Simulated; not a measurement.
Consider the following.

```
CELL_PARAMETERS angstrom
      1.89188     1.09228     9.29991
     -1.89188     1.09228     9.29991
      0.00000    -2.18456     9.29991
ATOMIC_POSITIONS crystal
  Zn 0.00005 0.00005 0.00005
  Zn 0.77760 0.77760 0.77760
  Zn 0.55542 0.55542 0.55542
  S  0.91681 0.91681 0.91681
  S  0.47219 0.47219 0.47219
  S  0.69459 0.69459 0.69459
```

No spin polarisation.

0.231 electrons added to each cell, a density of 2.0×10^21 cm⁻³, with a uniform compensating background at fixed cell and a 300 K Fermi–Dirac width.

The values are results of PBEsol, PAW, 420 eV (scalar-relativistic without spin-orbit coupling), not measurements. Settings: 14×14×14 k-points, 0.0259 eV Fermi–Dirac smearing.

Question: Predict the gap character and gap between the host's bands.

Answer: The gap character comes out as direct at Γ and the gap between the host's bands comes out as 2.09 eV.

Charged cell with a jellium background: band edges are those of the host's band count, energies are not comparable with the neutral cell, and many-body gap narrowing is missing. No phonon test of stability was made. The cell was made from ZnS (space group R3m, No. 160) by this change: electrons 2.0×10^21 cm⁻³. This is not the structure that ZnS has at room temperature and ambient pressure.
